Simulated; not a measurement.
TaN: point defects

Take a 24-atom supercell of TaN in the rock salt structure (space group Fm-3m, No. 225; a = 4.376 Å) at its relaxed geometry as the base.

One neutral defect a cell, atoms relaxed at fixed cell.

Calculations: plane-wave PAW DFT at the PBEsol level (unnamed code 420 eV), no spin-orbit coupling.

```tsv
variant	pressure	energy gained by relaxation	largest displacement of a host atom from its site in the perfect cell
perfect supercell	0.0 GPa	–	–
Bi on a N site, symmetric start	35.9 GPa	15.32 eV	0.33 Å
N vacancy	-2.7 GPa	–	0.18 Å
Ta on a N site (antisite), symmetric start	26.3 GPa	4.53 eV	0.24 Å
Ti on a Ta site, symmetric start	-3.0 GPa	0.07 eV	0.04 Å
```

The cell is small, so the values are those of an ordered compound at a high defect concentration; dilute-limit values will differ. Defects with a symmetric start kept the site's symmetry and may sit on a saddle; the others started slightly shaken. All final runs are without spin polarisation. This is not the structure that TaN has at room temperature and ambient pressure.
